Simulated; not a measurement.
Consider a periodic stack without vacuum, fcc Pb (1 1 0) on tetragonal HfO2 (1 0 0) (film strained to the substrate, started from cuts of the bulks and a machine-learned relaxation; slabs Hf8O16 and Pb6, which can lie off the formulas): substrate slab Hf8O16, film Pb6, surface cells [[0, 1], [-1, 0]] and [[1, 0], [0, 1]], film strained by +1.2 and +4.5 %, outermost planes HfO/HfO and Pb/Pb as cut, which need not be the usual terminations and can put a slab off its formula. Its start:

```
CELL_PARAMETERS angstrom
      5.26406     0.00000     0.31816
      0.00000     3.60437     0.00313
      3.37923    -1.17840    27.63595
ATOMIC_POSITIONS crystal
  Hf 0.34519 0.52141 0.06165
  Hf 0.81778 0.03472 0.10300
  O  0.14572 0.01687 0.04731
  O  0.60475 0.01779 0.04996
  O  0.01719 0.53745 0.11154
  O  0.53037 0.53994 0.11912
  Hf 0.39564 0.56467 0.19602
  Hf 0.87094 0.07915 0.24098
  O  0.21328 0.06219 0.18819
  O  0.69677 0.05962 0.18063
  O  0.05586 0.58149 0.24845
  O  0.57518 0.58314 0.25460
  Hf 0.42805 0.60816 0.33115
  Hf 0.90338 0.12261 0.37612
  O  0.24292 0.10583 0.32380
  O  0.72342 0.10314 0.31764
  O  0.08570 0.62513 0.38411
  O  0.60209 0.62678 0.39156
  Hf 0.48043 0.65137 0.46902
  Hf 0.95182 0.16482 0.51052
  O  0.28048 0.14875 0.46079
  O  0.76735 0.14633 0.45301
  O  0.15185 0.66909 0.52478
  O  0.69308 0.66794 0.52218
  Pb 0.77231 0.41687 0.67855
  Pb 0.29925 0.91783 0.64631
  Pb 0.72974 0.43277 0.80672
  Pb 0.26042 0.91581 0.76277
  Pb 0.73733 0.47422 0.92487
  Pb 0.26321 0.96260 0.89019
```

The start was prepared with a machine-learned potential, and the result is one local minimum, with the in-plane cell held and forces under 0.04 eV/Å; the film can end far from its bulk form.

Level of theory: PBE (plane waves to 420 eV, PAW). Spin–orbit coupling is left out; the runs are not spin-polarised. Its k-point mesh 6×9×1, Fermi–Dirac width 0.05 eV.

Question: Predict the relaxed interface.

Answer: 
- interface area = 19.0 Å²
- period = 26.82 Å
- heights between the nearest atoms of the two slabs at the two interfaces = 2.58 and 3.04 Å
- Hf–Pb contacts across the interfaces within 1.22 times the sum of covalent radii = 1, mean 3.59 Å
